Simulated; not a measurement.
# Point defects in ZnSnP2

Start from an 8-atom supercell of ZnSnP₂ in the chalcopyrite structure (space group I-42d, No. 122; a = 5.702 Å, c = 11.436 Å) at its relaxed geometry.

One neutral defect a cell, atoms relaxed at fixed cell.

Method: PBE, no spin-orbit coupling.

```tsv
case	pressure	largest displacement of a host atom from its site in the perfect cell
perfect supercell	0.0 GPa	–
Zn vacancy	-3.2 GPa	0.09 Å
Sn on a Zn site (antisite)	4.9 GPa	0.60 Å
Pt on a Sn site, symmetric start	-4.4 GPa	0.20 Å
H interstitial (started 2.40 Å from the nearest host atom)	2.2 GPa	0.28 Å
Sn vacancy	1.3 GPa	1.20 Å
```

Other magnetic orders, which the real material may have, were not ruled out. In so small a cell the defect repeats every few ångströms: this is an ordered compound, not a dilute defect. A case with no gap was solved on a k-mesh chosen for an insulator, which is coarse for it. Defects with a symmetric start kept the site's symmetry and may sit on a saddle; the others started slightly shaken. Seeded moments were not kept for Zn vacancy, Sn on a Zn site (antisite), Pt on a Sn site and H interstitial (started 2.40 Å from the nearest host atom) and more.
